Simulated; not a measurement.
## Ca₂ZnN₂ (I4/mmm, No. 139)

Level of theory: PBEsol (PAW).

Run with plane-wave cutoff 520 eV, 14×14×14 k mesh, Fermi–Dirac smearing 0.01 eV, scalar-relativistic PAW data made under PBE.

Cell (relaxed at this level):

```xyz
5
Lattice="-1.7724 1.7724 6.2141 1.7724 -1.7724 6.2141 1.7724 1.7724 -6.2141" Properties=species:S:1:pos:R:3 pbc="T T T"
Ca     0.0000     0.0000     8.2402
Ca     0.0000     0.0000     4.1881
Zn     0.0000     0.0000     0.0000
N      0.0000     0.0000    10.6117
N      0.0000     0.0000     1.8165
```

| Quantity | Value |
|---|---|
| band gap | 0.66 eV (indirect) |
| smallest direct gap on the k points sampled | 1.05 eV |

Computing time: roughly 60 core-seconds.
